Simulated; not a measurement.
# A flat triangular layer of single H atoms (1 atom a cell, 3.00 Å apart), a hypothetical model without H2 molecules, at the in-plane lattice given

Method: PBE with D3(BJ) dispersion (plane waves to 420 eV, PAW).

Set-up: 1 atoms; mesh 9x9x1; 0.05 eV smearing; dipole correction on; relaxation asked for, but symmetry holds the single atom in place, so H2 molecules can't form; spin-polarised (start moments in μB, atoms counted from 1: H1 1; with one atom a cell, only ferromagnetic order was run), no spin-orbit, no U.

End structure:

```
CELL_PARAMETERS angstrom
      3.00000     0.00000     0.00000
     -1.50000     2.59808     0.00000
      0.00000     0.00000    17.00000
ATOMIC_POSITIONS crystal
  H  0.00000 0.00000 0.47059
```

```yaml
highest_filled_level_below_the_top_vacuum_level: 6.64 eV
energy_released_by_relaxation: 0.00 eV
magnetic_moment_of_the_cell: 1.00 μB
cost: roughly 18 core-seconds
```
